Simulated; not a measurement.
Consider this model of amorphous Hf₁₈O₃₉Lu₂.

```yaml
crystal:
  lattice:
    - [8.88319, -0.05620, 0.12476]
    - [-0.05620, 8.78989, 0.07217]
    - [0.12476, 0.07217, 9.43230]
  atoms:
    - { symbol: Hf, position: [0.86508, 0.96108, 0.68944] }
    - { symbol: Hf, position: [0.63060, 0.27251, 0.71910] }
    - { symbol: Hf, position: [0.50134, 0.94089, 0.56551] }
    - { symbol: Hf, position: [0.21411, 0.09402, 0.76504] }
    - { symbol: Hf, position: [0.71874, 0.08734, 0.05908] }
    - { symbol: Hf, position: [0.30025, 0.46419, 0.77802] }
    - { symbol: Hf, position: [0.33721, 0.26053, 0.40858] }
    - { symbol: Hf, position: [0.56257, 0.58298, 0.44788] }
    - { symbol: Hf, position: [0.08461, 0.05408, 0.15094] }
    - { symbol: Hf, position: [0.71945, 0.61668, 0.75863] }
    - { symbol: Hf, position: [0.95842, 0.35365, 0.87568] }
    - { symbol: Hf, position: [0.73703, 0.20600, 0.37653] }
    - { symbol: Hf, position: [0.99386, 0.48313, 0.52868] }
    - { symbol: Hf, position: [0.06872, 0.75327, 0.92069] }
    - { symbol: Hf, position: [0.83510, 0.78585, 0.30012] }
    - { symbol: Hf, position: [0.58010, 0.48166, 0.09361] }
    - { symbol: Hf, position: [0.45983, 0.90044, 0.23992] }
    - { symbol: Hf, position: [0.44783, 0.82434, 0.93232] }
    - { symbol: O, position: [0.65551, 0.26831, 0.17877] }
    - { symbol: O, position: [0.52176, 0.52353, 0.68717] }
    - { symbol: O, position: [0.05748, 0.63793, 0.37373] }
    - { symbol: O, position: [0.19578, 0.25993, 0.24335] }
    - { symbol: O, position: [0.09537, 0.88402, 0.71197] }
    - { symbol: O, position: [0.47416, 0.02082, 0.05588] }
    - { symbol: O, position: [0.22816, 0.39584, 0.54984] }
    - { symbol: O, position: [0.38259, 0.74696, 0.50070] }
    - { symbol: O, position: [0.03150, 0.53212, 0.01257] }
    - { symbol: O, position: [0.86645, 0.77641, 0.83722] }
    - { symbol: O, position: [0.61954, 0.82324, 0.39384] }
    - { symbol: O, position: [0.99345, 0.82647, 0.12628] }
    - { symbol: O, position: [0.27862, 0.06966, 0.54654] }
    - { symbol: O, position: [0.93592, 0.18108, 0.02443] }
    - { symbol: O, position: [0.17891, 0.97178, 0.96298] }
    - { symbol: O, position: [0.37405, 0.72388, 0.13450] }
    - { symbol: O, position: [0.17765, 0.29320, 0.87760] }
    - { symbol: O, position: [0.69817, 0.09825, 0.57732] }
    - { symbol: O, position: [0.38342, 0.44004, 0.00538] }
    - { symbol: O, position: [0.78414, 0.61122, 0.52329] }
    - { symbol: O, position: [0.41193, 0.24935, 0.74366] }
    - { symbol: O, position: [0.60205, 0.66254, 0.94393] }
    - { symbol: O, position: [0.42156, 0.46735, 0.29972] }
    - { symbol: O, position: [0.68489, 0.87592, 0.14101] }
    - { symbol: O, position: [0.91977, 0.31739, 0.41437] }
    - { symbol: O, position: [0.58206, 0.34350, 0.48905] }
    - { symbol: O, position: [0.70012, 0.58687, 0.25588] }
    - { symbol: O, position: [0.86368, 0.05043, 0.25804] }
    - { symbol: O, position: [0.70881, 0.39743, 0.91951] }
    - { symbol: O, position: [0.91619, 0.89360, 0.48658] }
    - { symbol: O, position: [0.64782, 0.82284, 0.68581] }
    - { symbol: O, position: [0.82897, 0.40648, 0.69258] }
    - { symbol: O, position: [0.07382, 0.53806, 0.73542] }
    - { symbol: O, position: [0.98849, 0.15674, 0.72661] }
    - { symbol: O, position: [0.28456, 0.68193, 0.86552] }
    - { symbol: O, position: [0.70976, 0.09006, 0.84402] }
    - { symbol: O, position: [0.50127, 0.08721, 0.37246] }
    - { symbol: O, position: [0.40331, 0.95195, 0.76173] }
    - { symbol: O, position: [0.23060, 0.95384, 0.28574] }
    - { symbol: Lu, position: [0.15626, 0.84341, 0.48428] }
    - { symbol: Lu, position: [0.21592, 0.50547, 0.16543] }
```

Methods: PBE, scalar-relativistic without spin-orbit coupling; r2SCAN, scalar-relativistic without spin-orbit coupling; HSE06, scalar-relativistic without spin-orbit coupling. Neutral PBE cell: relaxed on the zone centre alone, with the pressure then taken on a 2×2×2 Γ-centred mesh; Fermi-Dirac width 0.02 eV; no spin polarisation. Exact exchange is cut at the faces of this 9 Å cell, which leaves hybrid gaps a finite-size error.

Preparation: random packing, a CHGNet melt and quench, and a DFT relaxation. O atoms were pushed apart under 1.9 Å during the dynamics, to hinder bonds among them. The hot cell started wider than the set density and was brought back towards it in steps. It is the lowest in DFT energy of 2 quenches. It is a model cell: composition and starting density were chosen by hand, and all elements were melted together. No dispersion term was used. Its density started from a set value of 9.04 and ended at 9.44 g/cm³. The simulated quench (nominally 450 K/ps over its main leg) is rapid and tends to freeze in more defects than a deposited or slowly cooled glass has. A cell of this size samples the disorder only roughly. Volume and shape were free in the relaxation.

Question: Give the pressure and the spacing of the highest filled and lowest empty levels.

Answer: 
```json
{
  "Pressure on a 2×2×2 Γ-centred mesh": "0.04 GPa",
  "Largest force and stress component on that mesh (the relaxation ran on the zone centre alone)": "0.10 eV/Å and 0.2 GPa",
  "Level gap on a 2×2×2 Γ-centred mesh (PBE)": "3.75 eV",
  "Level gap at the zone centre (PBE)": "3.80 eV",
  "Level gap at the zone centre (r2SCAN)": "4.26 eV",
  "Level gap at the zone centre (HSE06)": "5.37 eV",
  "Distance between the nearest levels spread over more than a fifth of the atoms or a third of the atoms of their main element (six at least) (PBE, zone centre)": "3.94 eV"
}
```

Question: At PBE and the zone centre, how localised are the states just below and above the Fermi level (participation number: the atoms over which a state spreads)?

Answer: The highest filled state is spread over 11.3 atoms' worth, largest on O37, with weights by element (charge in smoothed Voronoi cells) O 0.94, Hf 0.05, Lu 0.01. The lowest empty state is spread over 17.0 atoms' worth, largest on Hf17, with weights by element (charge in smoothed Voronoi cells) Hf 0.59, O 0.40, Lu 0.01.

At PBE the highest filled level is only partly localised, as band-tail states in a disordered cell can be.

Cut-offs for bonds: Hf-Hf 3.34 Å, Hf-O 2.66 Å, Hf-Lu 3.73 Å, O-O 1.58 Å, O-Lu 2.78 Å, Lu-Lu 4.11 Å. Two cations that share two anions don't count as bonded, nor two that share one unless they lie closer than Hf-Hf 3.25 Å, Hf-Lu 3.63 Å, Lu-Lu 4.00 Å.

Added carriers, by PBE, scalar-relativistic without spin-orbit coupling on the zone centre alone. Charged cells keep the cell fixed and stand in a uniform background, with no image correction, at a width of 0.01 eV; where the count is odd the moment is locked at 1 μB, unless the neutral cell bore moments. Each starts from the undistorted neutral geometry alone. PBE's self-interaction favours spread-out carriers, so it can miss traps that a hybrid finds.

Question: What happens at PBE when the cell takes an extra electron and the atoms relax?

Answer: Relaxation lowers the charged cell by 0.27 eV. The largest moves are Hf18 0.14 Å, O34 0.12 Å, Hf17 0.11 Å, O49 0.09 Å. The level that holds the added charge spreads over 10.3 atoms' worth, most on Hf17 (weight 0.24): a partly localised carrier. No bond crosses its cut-off with a change of over 0.15 Å (metal-metal contacts aside). Made neutral again at that geometry, the cell lies +0.37 eV from the neutral start.

Question: What happens at PBE when the cell takes a hole and the atoms relax?

Answer: Relaxation lowers the charged cell by 0.14 eV. The largest moves are Lu59 0.19 Å, O37 0.14 Å, Hf6 0.10 Å, Hf16 0.07 Å. The level that was emptied spreads over 4.0 atoms' worth, most on O37 (weight 0.48): a localised (trapped) carrier, which neighbours of that atom can share. No bond crosses its cut-off with a change of over 0.15 Å (metal-metal contacts aside). Made neutral again at that geometry, the cell lies +0.49 eV from the neutral start.
